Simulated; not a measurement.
Rock-salt ZnO (high-pressure phase) was calculated with rVV10 (plane waves, PAW).

Settings: plane-wave cutoff 520 eV, 14×14×14 k mesh, Fermi–Dirac smearing 0.01 eV, scalar-relativistic PAW data made under PBE.

The cell is scaled about its equilibrium volume:

```tsv
V (Å³/atom)	P (GPa)	direct gap at Γ (eV)	smallest gap on the k mesh (eV)
9.669	11.70	2.351	0.926
9.875	7.36	2.169	0.824
10.081	3.47	1.997	0.727
10.287	-0.01	1.834	0.633
10.492	-3.12	1.679	0.545
10.698	-5.91	1.531	0.460
10.904	-8.40	1.391	0.378
```

The fundamental gap (0.63 eV at the equilibrium volume, with added k points) lies elsewhere than Γ–Γ.

Note: the relaxation could not lower the start's symmetry, so the cell can be a saddle point above a distorted one.
